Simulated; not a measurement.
# A computed series for BaTiO3: response to strain

The reference is BaTiO3 in the cubic perovskite structure (space group Pm-3m, No. 221; a = 4.019 Å). Axes: x, y, z lie along the cube axes.

Strains are applied to the cell and any free atomic positions relax.

Calculations: Kohn–Sham DFT with the PBE functional, run with PAW and 420 eV plane waves, without spin-orbit coupling.

Candidates:
(a) tensor shear ε_xy = +1.33 %
(b) tensor shear ε_xy = +2.00 %
(c) tensor shear ε_xy = +0.33 %

Base values:

| Property | Value |
|---|---|
| Band gap | 1.78 eV |

Problem. Order them by band gap, highest first.

Solution. (c) tensor shear ε_xy = +0.33 % (1.77 eV), (a) tensor shear ε_xy = +1.33 % (1.71 eV), (b) tensor shear ε_xy = +2.00 % (1.68 eV)

No phonon test of stability was made. All final runs are without spin polarisation. Many cubic perovskites are stable only at high temperature; tilts and polar distortions were not tested. This is not the structure that BaTiO3 has at room temperature and ambient pressure.
